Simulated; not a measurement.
Take MgS in the rock salt structure (space group Fm-3m, No. 225; a = 5.182 Å) as the base. Axes: x, y, z lie along the cube axes.

All numbers come from PBEsol (PAW; 420 eV plane waves; spin-orbit coupling left out).

For the base:

```
Property                            Value
-----------------------------  ----------
Shortest interatomic distance  4.896 bohr
```

It is then changed as follows: a pure shear with ε_xy = ε_yx = 0.0200; the atoms relax in the strained cell.

Task: Predict the new shortest interatomic distance.

Result: The shortest interatomic distance remains 4.896 bohr.

Task: What does the calculation give for the stress after the change?

Result: The stress (xx, yy, zz, yz, xz, xy; compression positive) is (0.08, 0.08, -0.06, 0.00, 0.00, -2.17) GPa.

Task: What does the calculation give for the energy relative to the base after the change?

Result: The energy grows by 4.7 meV/atom.

No phonon test of stability was made.
